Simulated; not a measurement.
# Amorphous Si₂₆O₃₆C₈

Preparation: random packing, a CHGNet melt and quench, and a DFT relaxation. O atoms were pushed apart under 1.9 Å during the dynamics, to hinder bonds among them. The hot cell started wider than the set density and was brought back towards it in steps. It is the lowest in DFT energy of 2 quenches. It is a model cell: composition and starting density were chosen by hand, and all elements were melted together. No dispersion term was used. It was annealed in between by ab initio MD, 121 steps of 1.5 fs from 1815 K.

Methods: PBE, scalar-relativistic without spin-orbit coupling; r2SCAN, scalar-relativistic without spin-orbit coupling; HSE06, scalar-relativistic without spin-orbit coupling. Geometry, pressure, stress and energy are those of the PBE run. Its sampling: a 2×2×2 Γ-centred mesh; Fermi-Dirac width 0.02 eV; no spin polarisation. Other functionals are single points at the zone centre (r2SCAN at 500 eV; exact exchange cut at the cell's faces), free to take moments where seeds were set.

```json
{
  "number_of_atoms_in_the_cell": "70",
  "Density (volume relaxed, without dispersion)": "2.38 g/cm³",
  "volume_per_atom": "94.2 bohr^3",
  "Pressure on a 2×2×2 Γ-centred mesh": "-0.01 GPa",
  "Largest force and stress component on that mesh (the relaxation ran on the zone centre alone)": "0.18 eV/Å and 0.1 GPa",
  "Energy relative to alpha cristobalite + 6H silicon carbide (lowest mix at this level among the phases computed, not always the ambient ones)": "0.398 eV/atom",
  "Gap on a 2×2×2 Γ-centred mesh (PBE)": "1.02 eV",
  "Gap at the zone centre (PBE)": "1.04 eV",
  "Gap at the zone centre (r2SCAN)": "1.25 eV",
  "Gap at the zone centre (HSE06)": "1.87 eV"
}
```

Cut-offs for bonds: Si-Si 2.60 Å, Si-O 2.28 Å, Si-C 2.19 Å, O-O 1.58 Å, O-C 1.60 Å, C-C 1.78 Å. Two cations that share two anions don't count as bonded, nor two that share one unless they lie closer than Si-Si 2.38 Å, Si-C 2.00 Å, C-C 1.63 Å.

```
Item                                                              Value
-----------------------  ----------------------------------------------
Mean coordination of Si  3.81 (1 with 2, 5 with 3, 18 with 4, 2 with 5)
Mean coordination of O                       2.08 (33 with 2, 3 with 3)
Mean coordination of C                        3.25 (6 with 3, 2 with 4)
Mean Si-O bond                     1.667 Å (spread 0.092 Å, 73 counted)
Mean Si-C bond                     1.881 Å (spread 0.087 Å, 16 counted)
```

Its density started from a set value of 2.43 g/cm³. Cooling (nominally 200 K/ps over its main leg) ran many orders faster than in experiment, which tends to leave more defects and strain. Values belong to this one cell and scatter from quench to quench. Volume and shape were free in the relaxation. On a 2×2×2 Γ-centred mesh force components of up to 0.18 eV/Å stay, since the relaxation ran on the zone centre alone.
